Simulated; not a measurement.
Band structure of a (001) slab of La (cut from a parent of space group no. 194; 4 atoms in the cell).

```
CELL_PARAMETERS angstrom
      3.78796     0.00000     0.00000
     -1.89398     3.28047     0.00000
      0.00000     0.00000    25.03100
ATOMIC_POSITIONS crystal
  La 0.00000 0.00000 0.68040
  La 0.00000 0.00000 0.43987
  La 0.33333 0.66667 0.31960
  La 0.66667 0.33333 0.56013
```

Computed with PBE, PAW files (plane waves).

Settings: kpoints.mp_grid.grid = 13 13 1; hamiltonian.xc = pbe; hamiltonian.pseudopotentials = {kind: paw} (the program's default PAW files); scf.occupations.method = gaussian; scf.occupations.width = 0.05 eV; kpoints.band_path.path = [[0.0, 0.0, 0.0], [0.5, 0.0, 0.0], [0.33333333, 0.33333333, 0.0], [0.0, 0.0, 0.0]]; kpoints.band_path.npoints = 10.

The starting cell comes from a database of computed structures (which also holds hypothetical and non-ambient phases and stackings), without a prior relaxation at this level. The slab is cut from that crystal, and its faces are unrelaxed. Its lattice was rescaled in the plane by a random factor within 2.5 % of one. The two faces of this cut differ, and no dipole correction was used.

Levels in eV from the Fermi level, bands 19 to 26:
```
point     19     20     21     22    23    24    25    26
-----  -----  -----  -----  -----  ----  ----  ----  ----
Γ      -1.90  -1.73   0.14   0.25  0.82  0.88  1.07  1.12
M      -1.39  -1.21  -0.86  -0.65  0.14  0.48  1.09  1.18
K      -0.45  -0.20  -0.15   0.15  0.32  0.60  0.61  0.66
```

Bands cross the Fermi level along this path, so the cell is metallic at this level.

Keys are those of the program.
